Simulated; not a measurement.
HfSiO4 (I4₁/amd, No. 141, 12 atoms in the cell; start COD 9000852), treated with dielectric-dependent PBEsol hybrid (PAW).

Run with plane-wave cutoff 460 eV, 6×6×6 k mesh, Fermi–Dirac smearing 0.01 eV, exact-exchange fraction 0.250 as found, scalar-relativistic PAW data made under PBE.

Cell (measured lattice):

```xyz
12
Lattice="-3.2862 3.2862 2.9816 3.2862 -3.2862 2.9816 3.2862 3.2862 -2.9816" Properties=species:S:1:pos:R:3 pbc="T T T"
Hf     0.0000     3.2863     1.4908
Hf     0.0000     0.0000     0.0000
Si     3.2862     0.0000     1.4908
Si     0.0000     0.0000     2.9816
O      3.2862     2.0736    -1.0746
O      4.4989     0.0000     0.4162
O      0.0000     1.2126     1.9070
O      2.0736     0.0000     0.4162
O      3.2862     1.2126     2.5654
O      1.2126     0.0000     4.0562
O      3.2863    -1.2126     2.5654
O      2.0736     3.2863     1.0746
```

Question: Give the computed band gap, smallest direct gap on the k points sampled and Γ–Γ gap.

Answer: 
* **band gap**: 7.95 eV
* **smallest direct gap on the k points sampled**: 8.36 eV
* **Γ–Γ gap**: 8.44 eV

Note: the file's cell can be that of a phase stable at another temperature; cell and atoms aren't relaxed at this level (largest force component 0.08 eV/Å, pressure -3.4 GPa).

Spin–orbit coupling is not included.

The computed numbers hold no vibrational or temperature effects.
